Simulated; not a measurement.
Take CsPbBr3 in the cubic perovskite structure (space group Pm-3m, No. 221) as the base.

```yaml
crystal:
  lattice:
    - [5.87207, 0.00000, 0.00000]
    - [0.00000, 5.87207, 0.00000]
    - [0.00000, 0.00000, 5.87207]
  atoms:
    - { symbol: Cs, position: [0.00000, 0.00000, 0.00000] }
    - { symbol: Pb, position: [0.50000, 0.50000, 0.50000] }
    - { symbol: Br, position: [0.00000, 0.50000, 0.50000] }
    - { symbol: Br, position: [0.50000, 0.50000, 0.00000] }
    - { symbol: Br, position: [0.50000, 0.00000, 0.50000] }
```

Levels (PAW): PBEsol (420 eV, without spin-orbit coupling); HSE06 (420 eV, no spin-orbit coupling).

Its gap is 1.43 eV with PBEsol and 2.11 eV with HSE06.

One thing is altered: full substitution Br → Cl, then cell and atoms are relaxed.

With PBEsol the gap becomes 1.83 eV.

**Question.** If the HSE06 correction stayed the same, what would the HSE06 gap be, and what does the HSE06 run give?

**Answer.** A rigid correction of +0.68 eV gives 2.51 eV. The HSE06 run gives 2.64 eV, so the correction itself changes by +0.13 eV.

Single points use the geometry relaxed with PBEsol. HSE06 was sampled on its mesh, a few special points and the semilocal edge points, so its gap is an upper bound. With Pb present, leaving out spin-orbit coupling can change the band edges. Stability against distortions was not tested. Many cubic perovskites are stable only at high temperature; tilts and polar distortions were not tested. This is not the structure that CsPbCl3 has at room temperature and ambient pressure. This is not the structure that CsPbBr3 has at room temperature and ambient pressure.
